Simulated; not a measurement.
Surface: W(110), 3x3 cell, 3 layers, lowest layer fixed; cell 9.5 x 8.2 Å at 55°; about 4 Å thick over the host's atoms, 9 atoms held. All values below come from PBE-D3(BJ) (plane waves to 420 eV, PAW). Sampling: 4x4x1 k points. The slab states were run without spin polarisation. No spin-orbit coupling. No Hubbard U. A thicker slab, a larger cell or a denser mesh can move such energies by a tenth of an eV or more. Barriers come from a climbing-image nudged elastic band between relaxed ends, or a saddle search from its top (force threshold 0.05 eV/Å), without zero-point or thermal terms. The saddle order is not shown. The ends were relaxed from one prepared geometry each.

The reaction: Br adatom hops from its lowest site to the site near above W.

Relaxed start, atoms near the reaction:

```csv
atom,x (Å),y (Å),z (Å)
W(0),-0.002,-0.049,5.366
W(1),1.582,0.002,3.184
W(3),1.606,2.210,5.395
W(4),3.167,2.228,3.166
W(6),3.165,4.465,5.361
W(9),-1.594,6.687,5.370
W(10),0.000,6.688,3.181
W(12),4.740,2.218,5.346
W(15),-3.163,4.464,5.363
W(16),-1.579,4.456,3.195
W(18),1.592,6.688,5.368
W(21),-1.605,2.213,5.396
W(22),0.000,2.234,3.195
W(24),0.001,4.531,5.411
W(25),1.579,4.456,3.195
Br(a0),0.002,2.867,7.454
```

Problem. What does the calculation give for this step?

Solution. No image lies above the higher end; reaction energy +0.69 eV.
